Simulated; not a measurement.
Start from SiO$_{2}$ in the rutile structure (space group P4_2/mnm, No. 136; a = 4.185 Å, c = 2.668 Å).

The other end (x = 1) is SiC2 in the rutile structure (space group P4_2/mnm, No. 136; a hypothetical phase, not in the database extracts checked): 10.02 Å³/atom, gap zero; this end may not be an ambient phase.

Computed with r2SCAN, PAW, 500 eV (spin-orbit coupling left out), earlier PAW set.

C replaces a fraction x of O; each row is one arrangement (x, atoms in the cell, starting space group or random), fully relaxed.

One change was made to it. Results:

| quantity | base | after |
|---|---|---|
| band gap | 6.53 eV | zero |
| mixing energy (to 0.01 eV only: unlike meshes or grids) (against an end that may be hypothetical) | – | +0.22 eV/atom |
| volume per atom | 7.79 Å³ | 8.47 Å³ |

**Question.** Which change produced these results?
A) x(C) = 0.25, 12 atoms, C2/m
B) x(C) = 0.5, 12 atoms, Pmm2

**Answer.** A, x(C) = 0.25, 12 atoms, C2/m. For comparison, the volume per atom in the other runs: x(C) = 0.5, 12 atoms, Pmm2 gives 9.85 Å³; x(C) = 0.25, 12 atoms, Cmmm gives 8.56 Å³.

A trial with spin polarisation found a lower state for one case, which could not be relaxed; the values given are those without spin. Each cell is one ordered arrangement of few atoms, which overstates ordering effects compared with a random alloy. Whether these cells are dynamically stable was not tested. The final runs are not spin-polarised. Under x(C) = 0.5, 12 atoms, Pmm2 the cell changed shape so far that it is another structure. A zero or small gap of Si2CO3 can be the functional's error rather than a property of the material.
